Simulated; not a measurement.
Input for Ag-slab alone, frozen as in the stack:

Input:
```yaml
crystal:
  lattice:
    - [5.472169903, -0.000000029, 0.0]
    - [-2.736084927, 4.739038164, 0.0]
    - [0.0, 0.0, 31.089]
  atoms:
    - { symbol: Ag, position: [0.0, 0.0, 0.479348087] }
    - { symbol: Ag, position: [-0.000072217, 0.496937887, 0.478029555] }
    - { symbol: Ag, position: [0.497010103, 0.000072217, 0.478029555] }
    - { symbol: Ag, position: [0.503062113, 0.502989897, 0.478029555] }
    - { symbol: Ag, position: [0.83336912, 0.666272691, 0.557761504] }
    - { symbol: Ag, position: [0.832903571, 0.16663088, 0.557761504] }
    - { symbol: Ag, position: [0.333333333, 0.666666667, 0.557309858] }
    - { symbol: Ag, position: [0.333727309, 0.167096429, 0.557761504] }
    - { symbol: Ag, position: [0.666666667, 0.833333333, 0.63633255] }
    - { symbol: Ag, position: [0.666666667, 0.333333333, 0.636561963] }
    - { symbol: Ag, position: [0.166666667, 0.833333333, 0.63633255] }
    - { symbol: Ag, position: [0.166666667, 0.333333333, 0.63633255] }
    - { symbol: Ag, position: [0.0, 0.0, 0.716379438] }
    - { symbol: Ag, position: [0.0, 0.5, 0.716496042] }
    - { symbol: Ag, position: [0.5, 0.0, 0.716496042] }
    - { symbol: Ag, position: [0.5, 0.5, 0.716496042] }
  symmetry: { detect: true }
basis:
  ecutwfc: 420
  ecutrho_ratio: 4
  xc_grid: 2
kpoints:
  mp_grid: { grid: [9, 9, 1] }
hamiltonian:
  xc: pbe
  dispersion: d3bj
  pseudopotentials: { kind: paw }
scf:
  n_extra_bands: 41
  occupations: { method: fermi_dirac, width: 0.05 }
output:
  forces: true
  eigenvalues: true
efield:
  axis: 3
  dipole_correction: true
```

Computed with PBE+D3(BJ) (plane waves to 420 eV, PAW). No spin–orbit coupling. Its k-point mesh 9×9×1, Fermi–Dirac width 0.05 eV. A dipole correction is on.

### Question
Write the closing report of this run, without the band table and long remarks, to eight decimals at most.

### Answer
```
SCF converged after 7 iterations
Free energy (F): -121452.470535 eV
Harris-Foulkes:  -121452.470535 eV  (|F-HF|=8.47e-8)
Internal energy: -121452.410040 eV  (E = F + TS)
E sigma→0 (E₀):  -121452.440288 eV
Entropy (-TS):   -0.060495 eV (-3.781 meV/atom)
Fermi energy:    2.793868 eV
Dipole field:    D = -0.000379 V/Å  (p = -0.001688 e·Å, saw-weighted, corrected)
Work function:   Φ+ = 4.7322 eV   Φ− = 4.7205 eV
Levels:          The Fermi level and band energies are counted from a zero that moves with the ramp; work functions are not
--- Per-component energies (eV) ---
  E_band       = -8214.695713
  E_kinetic    = 8458.012152
  E_local      = -830251.895889  (includes V_loc(G=0)·N_el)
  E_nonlocal   = 1276.936382
  E_hartree    = 411327.788553
  E_xc         = -2965.504786
  E_vxc        = -3768.668245  (∫ρ·V_xc dr)
  E_paw        = -62432.065650  (= ΣΔE_a)
  E_vpaw       = -6584.656923  (= ΣTr[D̂ρ^β])
  E_aug_tail   = 0.004933  (compensation charges beyond the density's cutoff)
  E_efield     = 0.000000  (sawtooth field / dipole correction)
  E_vefield    = -0.000166  (∫n·V_field dr)
  E_ewald      = 353142.102993
  E_disp       = -7.788729  (pairwise vdW)
  E_smearing   = -0.060495  (= −TS)
  E_closure    = 0.000000  (closes the sum)
  Σ components = -121452.470535   (vs F -121452.470535, Δ=0.00e0)
--- Forces (eV/Å), atoms counted from 1 ---
  atom   1  Ag    0.00000000    0.00000000    -0.12659341
  atom   2  Ag    -0.04703836     0.07864997    -0.06350464
  atom   3  Ag     0.09163205     0.00141143    -0.06350464
  atom   4  Ag    -0.04459369    -0.08006139    -0.06350464
  atom   5  Ag    -0.00035607     0.00618251     0.04552452
  atom   6  Ag     0.00553224    -0.00278289     0.04552452
  atom   7  Ag     0.00000000     0.00000000     0.05366569
  atom   8  Ag    -0.00517617    -0.00339962     0.04552452
  atom   9  Ag    -0.01018086    -0.00708280     0.02468286
  atom  10  Ag     0.00000000     0.00000000     0.01592919
  atom  11  Ag     0.01122432    -0.00527548     0.02468286
  atom  12  Ag    -0.00104346     0.01235829     0.02468286
  atom  13  Ag     0.00000000     0.00000000     0.00895595
  atom  14  Ag     0.00381835     0.00206083     0.00931192
  atom  15  Ag    -0.00012445    -0.00433720     0.00931192
  atom  16  Ag    -0.00369390     0.00227637     0.00931192
  max |Σ_I F_I| component: 1.41e-6 eV/Å
```

Cost: roughly 110 core-seconds.
